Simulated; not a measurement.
**SnSe2: biaxial strain −1.18 %, plane normal [001], relaxed out of plane**

Take SnSe₂ in the CdI2 type structure (space group P-3m1, No. 164; a = 3.826 Å, c = 6.231 Å; layered, stacked along the Cartesian z axis) as the base. Axes: x lies along a and z along c of the hexagonal cell.

The change: compressive biaxial strain of 1.18 % in the plane normal to [001], as in epitaxy on a mismatched substrate; the out-of-plane cell vector and the atoms relax.

Level of theory: plane-wave PAW DFT at the r2SCAN+rVV10 level (unnamed code 500 eV), scalar-relativistic without spin-orbit coupling. k-mesh 10×10×6 (Γ-centred); smearing 0.05 eV (Fermi–Dirac).

```csv
quantity,base,changed,shift
volume per atom,26.33 Å³,25.98 Å³,-0.344 Å³
shortest interatomic distance,2.713 Å,2.701 Å,-0.0126 Å
"pressure (mean of the normal stresses, compression positive)",0.0 kbar,10.8 kbar,+10.8 kbar
band gap,0.94 eV,0.91 eV,-0.03 eV
gap character,"indirect, K–Γ (71 % along) → k = (0, -1/2, 1/3) in the run's primitive reciprocal basis","indirect, k = (0, 0.100, 0.167) in the run's primitive reciprocal basis → k = (0, -1/2, 1/3) in the run's primitive reciprocal basis",–
smallest direct gap,1.49 eV,1.48 eV,-0.01 eV
width of the top valence band,1.56 eV,1.63 eV,+0.07 eV
out-of-plane strain,–,+1.07 %,–
ratio −ε⊥/ε∥,–,0.90,–
mean in-plane stress (compression positive),–,+1.6 GPa,–
```

Final structure (turned so that z lies along the plane normal):

```
CELL_PARAMETERS angstrom
      3.78069     0.00000     0.00000
      1.89035     3.27418     0.00000
      0.00000     0.00000     6.29731
ATOMIC_POSITIONS crystal
  Sn 0.00000 0.00000 0.00000
  Se 0.33333 0.33333 0.25259
  Se 0.66667 0.66667 0.74741
```

Cost of the whole job for the changed cell (relaxation, final SCF and bands): around 2.2 core-minutes (rough).

The band edges are the highest filled and lowest empty levels among the sampled k-points (the mesh and lines between high-symmetry points), not refined extrema. The gap's small shift and the valence maximum's move may therefore come partly from the sampling.

Whether these cells are dynamically stable was not tested.
